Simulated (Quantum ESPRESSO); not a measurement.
Input and output of a self-consistent single point for MoSi2 (I4mm, 3 atoms in the cell) (Quantum ESPRESSO).

Level of theory: PBE, GBRV 1.5 ultrasoft (PBE) pseudopotentials (plane waves; Quantum ESPRESSO).

```
CELL_PARAMETERS angstrom
      1.59698    -1.59698     3.90537
      1.59698     1.59698     3.90537
     -1.59698    -1.59698     3.90537
ATOMIC_POSITIONS crystal
  Si 0.00000 0.67140 0.67140
  Si 0.00000 0.33500 0.33500
  Mo 0.00000 0.00000 0.00000
```

Reference input (self-consistent single point, DFT, PBE, plane waves, GBRV 1.5 ultrasoft (PBE) pseudopotentials): ecutwfc = 40 Ry; ecutrho = 320 Ry; occupations = smearing; smearing = gaussian; degauss = 0.0073499 Ry; potentials = {Si: si_pbe_v1.uspp.F.UPF, Mo: mo_pbe_v1.uspp.F.UPF}; K_POINTS = automatic 7 7 7 0 0 0; conv_thr = 1e-11 Ry; mixing_beta = 0.7. This run's input differs from it in these lines:

```diff
@@ -17,4 +17,4 @@
     occupations = 'smearing',
-    smearing = 'gaussian',
-    degauss = 0.0073499,
+    smearing = 'fermi-dirac',
+    degauss = 0.073499,
 /
@@ -32,3 +32,3 @@
 K_POINTS {automatic}
-7 7 7  0 0 0
+12 12 12  0 0 0
```

Log, with long lists cut:

```
     Self-consistent Calculation

     iteration #  1     ecut=    40.00 Ry     beta= 0.70

     Threshold (ethr) on eigenvalues was too large:
     Diagonalizing with lowered threshold

     total energy              =    -158.75431219 Ry
     estimated scf accuracy    <       0.04722378 Ry

     iteration #  2     ecut=    40.00 Ry     beta= 0.70

     total energy              =    -158.74969598 Ry
     estimated scf accuracy    <       0.09165199 Ry

     iteration #  3     ecut=    40.00 Ry     beta= 0.70

     total energy              =    -158.76915771 Ry
     estimated scf accuracy    <       0.00401586 Ry

   [... 6 blocks of this kind left out ...]

     iteration # 10     ecut=    40.00 Ry     beta= 0.70

     total energy              =    -158.76988695 Ry
     estimated scf accuracy    <          5.6E-11 Ry

     iteration # 11     ecut=    40.00 Ry     beta= 0.70
     End of self-consistent calculation

     Number of k-points >= 100: set verbosity='high' to print the bands.

     the Fermi energy is    16.3869 ev

!    total energy              =    -158.76988695 Ry
     estimated scf accuracy    <          3.1E-12 Ry
     smearing contrib. (-TS)   =      -0.32931691 Ry
     internal energy E=F+TS    =    -158.44057004 Ry

     convergence has been achieved in  11 iterations

     Forces acting on atoms (cartesian axes, Ry/au):

     atom    1 type  1   force =     0.00000000    0.00000000   -0.00403605
     atom    2 type  1   force =     0.00000000    0.00000000   -0.00889578
     atom    3 type  2   force =     0.00000000    0.00000000    0.01293183

     Total force =     0.016207     Total SCF correction =     0.000004

          total   stress  (Ry/bohr**3)                   (kbar)     P=      174.66
   0.00107476   0.00000000   0.00000000          158.10        0.00        0.00
   0.00000000   0.00107476  -0.00000000            0.00      158.10       -0.00
   0.00000000   0.00000000   0.00141238            0.00        0.00      207.77

   JOB DONE.
```

The run converged in 11 iterations. Against the reference run the free energy drops by 593 meV/atom, the pressure goes from 4.28 to 17.47 GPa and the largest force goes from 0.645 to 0.332 eV/Å.

The starting cell has typed, rounded lattice constants, without a prior relaxation at this level. Its lattice was rescaled by up to half a per cent. One atom was moved a little off its site on purpose. Spin polarisation is off. Most of the pressure of about 17 GPa comes from the very wide Fermi-Dirac smearing (0.073499 Ry, about 1 eV), which acts as a very high electronic temperature: the same cell gives 4.28 GPa in the reference run. With only 15 bands for 22 electrons, part of the thermal tail may also be cut off, so these values don't describe MoSi2 at ordinary temperatures.

Cost on one core of a shared machine: roughly 80 s.
